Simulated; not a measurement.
Consider a 48-atom cell of (Zr,Ti)SiO4 started in the zircon structure, site fractions Zr 0.875, Ti 0.125, short-range order -0.14 in the first shell of the mixed sites (0 is random, a negative value favours unlike neighbours), space group I-42m at the end, an ordered arrangement that its symmetry holds. Its start:

```xyz
48
Lattice="6.6536 0.0000 6.0331 0.0000 -6.6536 -6.0331 0.0000 6.6536 -6.0331" Properties=species:S:1:pos:R:3 pbc="T T T"
Zr     0.0000     0.0175    -6.0473
Zr     3.3443    -3.3268    -3.0024
Zr     0.0000    -0.0175    -0.0142
Zr     3.3093     3.3268    -3.0024
Ti     0.0000     3.3268    -4.5248
Zr     3.3268     0.0000    -1.5083
Zr     0.0000    -3.3268    -4.5248
Zr     3.3268     0.0000    -7.5414
Si     3.3268     0.0000    -4.5248
Si     0.0000    -3.3268    -7.5493
Si     3.3268     0.0000     1.5083
Si     0.0000     3.3268    -7.5335
Si     0.0000     0.0708    -3.0386
Si     3.2561    -3.3268     0.0221
Si     0.0000    -0.0708    -9.0718
Si     3.3976     3.3268     0.0221
O      3.2967     2.1059    -7.1036
O      0.0000    -1.3212   -10.1434
O      3.3570     2.1059    -1.0705
O      0.0000    -1.1666    -4.1186
O      4.5505    -0.0048    -5.6124
O      1.2119     3.3268    -2.6140
O      4.5505     0.0048     0.4207
O      1.2164    -3.3268    -2.6028
O      6.6536     1.3212     1.9229
O      3.2967    -2.1059    -1.0705
O      6.6536     1.1666    -4.1186
O      3.3570    -2.1059    -7.1036
O      2.1031     0.0048    -5.6124
O      5.4418    -3.3268    -2.6140
O      2.1031    -0.0048     0.4207
O      5.4372     3.3268    -2.6028
O      3.3220     1.2237    -3.4373
O      0.0000    -2.1104    -6.4469
O      3.3316    -5.4300    -3.4373
O      0.0000     4.5387    -6.4357
O      1.2209     0.0301    -1.9461
O      4.4934    -3.3268     1.1020
O      1.2209    -0.0301    -7.9792
O      4.6480     3.3268     1.0937
O      3.3316    -1.2237    -3.4373
O      0.0000    -4.5432    -6.4469
O      3.3220     5.4300    -3.4373
O      0.0000     2.1149    -6.4357
O      2.0056     3.3268    -4.9394
O      5.4327    -0.0301    -1.9461
O      2.1602    -3.3268    -4.9311
O      5.4327     0.0301     4.0870
```

Level of theory: PBE (plane waves to 420 eV, PAW). Spin–orbit coupling is left out; the runs are not spin-polarised; PBE gaps are too small against experiment. Its k-point mesh 4×3×3, Fermi–Dirac width 0.01 eV.

### Question
Predict the alloy's volume, bond lengths and gap.

### Answer
```
Quantity                                                                              Result
----------------------------------------------  --------------------------------------------
volume per atom                                                                     11.05 Å³
O–Zr bonds                                      2.214 Å on average, from 2.126 to 2.321 (56)
O–Si bonds                                      1.639 Å on average, from 1.635 to 1.647 (32)
Si–Zr bonds                                     3.009 Å on average, from 3.000 to 3.018 (14)
O–Ti bonds                                       2.152 Å on average, from 2.052 to 2.251 (8)
PBE gap over the mesh and listed points off it                                       2.71 eV
```
